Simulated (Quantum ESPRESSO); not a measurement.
**Convergence series on the (100) slab of Mg2Si3 (cut from a parent of space group no. 2; 20 atoms in the cell)**

```yaml
crystal:
  lattice:
    - [5.88322, 0.00000, 0.00000]
    - [-1.00000, 7.23362, 0.00000]
    - [0.00000, 0.00000, 18.66950]
  atoms:
    - { symbol: Mg, position: [0.67641, 0.73181, 0.47405] }
    - { symbol: Mg, position: [0.16316, 0.00687, 0.38245] }
    - { symbol: Mg, position: [0.25043, 0.61174, 0.35168] }
    - { symbol: Mg, position: [0.86604, 0.29896, 0.26782] }
    - { symbol: Mg, position: [0.39951, 0.55978, 0.71107] }
    - { symbol: Mg, position: [0.88626, 0.83485, 0.61947] }
    - { symbol: Mg, position: [0.97353, 0.43972, 0.58869] }
    - { symbol: Mg, position: [0.58914, 0.12694, 0.50483] }
    - { symbol: Si, position: [0.28287, 0.39780, 0.47469] }
    - { symbol: Si, position: [0.55670, 0.34087, 0.38182] }
    - { symbol: Si, position: [0.79678, 0.62469, 0.34288] }
    - { symbol: Si, position: [0.31969, 0.28601, 0.27661] }
    - { symbol: Si, position: [0.15553, 0.73562, 0.49517] }
    - { symbol: Si, position: [0.68405, 0.00306, 0.36133] }
    - { symbol: Si, position: [0.00597, 0.22578, 0.71171] }
    - { symbol: Si, position: [0.27980, 0.16885, 0.61883] }
    - { symbol: Si, position: [0.51988, 0.45266, 0.57990] }
    - { symbol: Si, position: [0.04279, 0.11399, 0.51362] }
    - { symbol: Si, position: [0.87863, 0.56360, 0.73218] }
    - { symbol: Si, position: [0.40715, 0.83103, 0.59835] }
```

Level of theory: PBE, GBRV 1.5 ultrasoft (PBE) pseudopotentials (plane waves; Quantum ESPRESSO).

The starting cell comes from a database of computed structures (which also holds hypothetical and non-ambient phases and stackings), without a prior relaxation at this level. The slab is cut from that crystal, and its faces are unrelaxed. Spin polarisation is off, though cut faces can carry moments; the slab shows no gap. The two faces of this cut differ, and no dipole correction was used. In the base run, forces exceed 1 eV/Å.

Held fixed: ecutwfc = 40 Ry; ecutrho = 200 Ry; occupations = smearing; smearing = gauss; degauss = 0.019992 Ry; mixing_mode = local-TF; potentials = {Mg: mg_pbe_v1.4.uspp.F.UPF, Si: si_pbe_v1.uspp.F.UPF}; conv_thr = 1e-11 Ry; mixing_beta = 0.5.

One setting was refined from run 1 to run 4; energies are per atom, relative to the last run.

```
run  ΔF (meV/atom)  largest force (eV/Å)  plane waves
---  -------------  --------------------  -----------
1            -15.3                 1.938        22867
2             52.3                 1.523        22867
3            -0.08                 1.630        22914
4             0.00                 1.538        22958
```

Which keyword was swept?

K_POINTS. The meshes, which the table alone doesn't fix, were automatic 1 1 1 0 0 0, automatic 2 1 1 0 0 0, automatic 2 2 1 0 0 0, automatic 3 3 1 0 0 0. Without a gap even the last mesh is coarse (it stands for a supercell whose shortest in-plane vector is 18 Å).
